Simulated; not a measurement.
Step 2 of the relaxation of O interstitial in bcc Ta, charge 0: positions (Å) and forces (eV/Å). Calculation: PBE, PAW (plane waves to 420 eV). 4×4×4 shifted k-points, no spin polarisation. The relaxation began from host sites. No random moves were made, so the site's symmetry is held. Other starts of this defect can end lower.

```
55
Lattice="9.9571 0.0000 0.0000 0.0000 9.9571 0.0000 0.0000 0.0000 9.9571" Properties=species:S:1:pos:R:3:forces:R:3 pbc="T T T"
Ta    -0.0079    -0.0068     0.0036    0.0551    0.0972    0.0401
Ta     1.5604     1.7602     1.6595   -0.8341    0.1670    0.0000
Ta    -0.0079    -0.0068     3.3154    0.0551    0.0972   -0.0401
Ta     1.6631     1.6663     4.9865    0.0401   -0.0972   -0.0551
Ta    -0.0126    -0.0036     6.6381   -0.0158    0.0641    0.0000
Ta     1.6631     1.6663     8.2896    0.0401   -0.0972    0.0551
Ta    -0.0399     3.3501    -0.0420    0.0972   -0.1177    0.1073
Ta     1.6424     4.9646     1.6595    0.1002    0.0779    0.0000
Ta    -0.0399     3.3501     3.3610    0.0972   -0.1177   -0.1073
Ta     1.6612     4.9892     4.9797   -0.1150    0.1706    0.1883
Ta    -0.0029     3.3167     6.6381    0.0007   -0.0426    0.0000
Ta     1.6612     4.9892     8.2965   -0.1150    0.1706   -0.1883
Ta    -0.0011     6.6274     0.0017   -0.1883   -0.1706   -0.1150
Ta     1.5243     8.1572     1.6595    0.5116    0.6576    0.0000
Ta    -0.0011     6.6274     3.3174   -0.1883   -0.1706    0.1150
Ta     1.6175     8.2665     5.0184    0.1073    0.1177   -0.0972
Ta     0.0024     6.6412     6.6381   -0.0384   -0.0748    0.0000
Ta     1.6175     8.2665     8.2577    0.1073    0.1177    0.0972
Ta     3.3190    -0.1007    -0.0991    0.0000   -0.1670   -0.8341
Ta     5.0776     1.7602     1.6595    0.8341    0.1670    0.0000
Ta     3.3190    -0.1007     3.4181    0.0000   -0.1670    0.8341
Ta     4.9750     1.6663     4.9865   -0.0401   -0.0972   -0.0551
Ta     3.3190    -0.0048     6.6381    0.0000    0.0328    0.0000
Ta     4.9750     1.6663     8.2896   -0.0401   -0.0972    0.0551
Ta     3.3190     3.4594    -0.1352    0.0000   -0.6576    0.5116
Ta     4.9956     4.9646     1.6595   -0.1002    0.0779    0.0000
Ta     3.3190     3.4594     3.4543    0.0000   -0.6576   -0.5116
Ta     4.9769     4.9892     4.9797    0.1150    0.1706    0.1883
Ta     3.3190     3.3148     6.6381    0.0000   -0.0801    0.0000
Ta     4.9769     4.9892     8.2965    0.1150    0.1706   -0.1883
Ta     3.3190     6.6520    -0.0171    0.0000   -0.0779    0.1002
Ta     5.1138     8.1572     1.6595   -0.5116    0.6576    0.0000
Ta     3.3190     6.6520     3.3361    0.0000   -0.0779   -0.1002
Ta     5.0206     8.2665     5.0184   -0.1073    0.1177   -0.0972
Ta     3.3190     6.6448     6.6381    0.0000   -0.0023    0.0000
Ta     5.0206     8.2665     8.2577   -0.1073    0.1177    0.0972
Ta     6.6460    -0.0068     0.0036   -0.0551    0.0972    0.0401
Ta     8.2976     1.6643     1.6595    0.0000   -0.0328    0.0000
Ta     6.6460    -0.0068     3.3154   -0.0551    0.0972   -0.0401
Ta     8.2976     1.6632     4.9911    0.0000   -0.0641    0.0158
Ta     6.6507    -0.0036     6.6381    0.0158    0.0641    0.0000
Ta     8.2976     1.6632     8.2850    0.0000   -0.0641   -0.0158
Ta     6.6779     3.3501    -0.0420   -0.0972   -0.1177    0.1073
Ta     8.2976     4.9718     1.6595    0.0000    0.0023    0.0000
Ta     6.6779     3.3501     3.3610   -0.0972   -0.1177   -0.1073
Ta     8.2976     4.9755     4.9761    0.0000    0.0748    0.0384
Ta     6.6409     3.3167     6.6381   -0.0007   -0.0426    0.0000
Ta     8.2976     4.9755     8.3000    0.0000    0.0748   -0.0384
Ta     6.6392     6.6274     0.0017    0.1883   -0.1706   -0.1150
Ta     8.2976     8.3018     1.6595    0.0000    0.0801    0.0000
Ta     6.6392     6.6274     3.3174    0.1883   -0.1706    0.1150
Ta     8.2976     8.2999     4.9814    0.0000    0.0426   -0.0007
Ta     6.6356     6.6412     6.6381    0.0384   -0.0748    0.0000
Ta     8.2976     8.2999     8.2947    0.0000    0.0426    0.0007
O      3.3190     0.8298     1.6595    0.0000    0.0000    0.0000
```

The cell's energy here lies 0.27 eV above the relaxed end, reached after 6 steps.
